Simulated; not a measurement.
The reference is Al4C3 (space group R-3m, No. 166; a = 3.338 Å, c = 24.980 Å (hexagonal axes)). Axes: x lies along a and z along c of the hexagonal cell.

Levels (PAW): PBEsol (420 eV, without spin-orbit coupling); r2SCAN (500 eV, without spin-orbit coupling).

Its gap is 1.25 eV with PBEsol and 1.69 eV with r2SCAN.

It is then changed as follows: a pure shear with ε_xz = ε_zx = -0.0220, atoms relaxed at fixed cell.

With PBEsol the gap becomes 1.15 eV.

Problem. If the r2SCAN correction stayed the same, what would the r2SCAN gap be, and what does the r2SCAN run give?

Solution. A rigid correction of +0.44 eV gives 1.59 eV. The r2SCAN run gives 1.59 eV, so the two effects roughly add.

Single points use the geometry relaxed with PBEsol. The cells carry an imposed strain or load. Stability against distortions was not tested.
